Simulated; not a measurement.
Results of LDA (PAW) for tetragonal perovskite PbTiO3.

Settings: plane-wave cutoff 520 eV, 10×10×8 k mesh (along the axes of the cell as run), Fermi–Dirac smearing 0.01 eV, no spin polarisation, scalar-relativistic PAW data made under PBE.

Cell (relaxed at this level):

Space group P4mm (No. 99); a = b = 3.855 Å, c = 4.055 Å, α = β = γ = 90.00°

| atom | site | symmetry | x | y | z |
|---|---|---|---|---|---|
| Ti | 1b | 4mm | 0.5000 | 0.5000 | 0.5402 |
| Pb | 1a | 4mm | 0.0000 | 0.0000 | 0.0062 |
| O | 1b | 4mm | 0.5000 | 0.5000 | 0.1019 |
| O | 2c | 2mm. | 0.0000 | 0.5000 | 0.6128 |

Estimate the bulk modulus B0, band gap, smallest direct gap on the k points sampled and direct gap at Γ that the calculation returns.


bulk modulus B0: 88.8 GPa
band gap: 1.56 eV
smallest direct gap on the k points sampled: 1.92 eV
direct gap at Γ: 3.13 eV

Note: the bulk modulus comes from volumes at which shape and atoms were relaxed.

Spin–orbit coupling is not included; with these elements it can move the gap by several tenths of an eV or more.

Computed values are for the static lattice.

Computing time: around 19 core-minutes (rough).

The program is a first-principles code.
